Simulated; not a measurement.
**Effect of x(H) = 0.75, 4 atoms, P2/m on Rb**

The parent structure is Rb in the bcc (W type) structure (space group Im-3m, No. 229; a = 5.7485 Å).

The other end (x = 1) is H in the bcc (W type) structure (space group Im-3m, No. 229): 2.93 Å³/atom, gap zero. This is a hypothetical atomic metal; hydrogen at ambient pressure is made of H₂ molecules.

The change: a fraction x = 0.75 of the Rb sites is given to H, ordered in a cell of 4 atoms (starting symmetry P2/m) and fully relaxed. It relaxes to Pmmm within 0.01 Å, and two of the three H atoms pair into an H₂ molecule (H–H 0.749 Å), while the third has only Rb as nearest neighbours.

Calculations: r2SCAN (plane waves to 500 eV, PAW, no spin-orbit coupling). Γ-centred 8×6×8 mesh, Fermi–Dirac width 0.05 eV.

The volume per atom drops by 72.86 Å³, from 94.98 Å³ to 22.12 Å³ and the band gap changes from zero to 2.10 eV. The gap character (in this cell's own zone, which can be folded) is indirect, Y₂ → D and the electron mass (principal values) is 0.45, 0.61, 1.1 mₑ. The mixing energy amounts to -1.10 eV/atom (to 0.01 eV only: unlike meshes or grids) and the deviation of the volume from the linear (Vegard-type) interpolation is -14.7 %.

The result is an ordered compound holding H₂ molecules, not a model of a random alloy. The mixing energy is taken against bcc Rb and atomic bcc H, so it includes the energy of forming H₂ and doesn't show stability against H₂ gas. Effective masses come from finite differences of ±0.01 Å⁻¹. No symmetry-breaking start was tried, so stability is untested. The k-point labels are those of a monoclinic cell.

The program is a quantum-chemistry and plane-wave code.
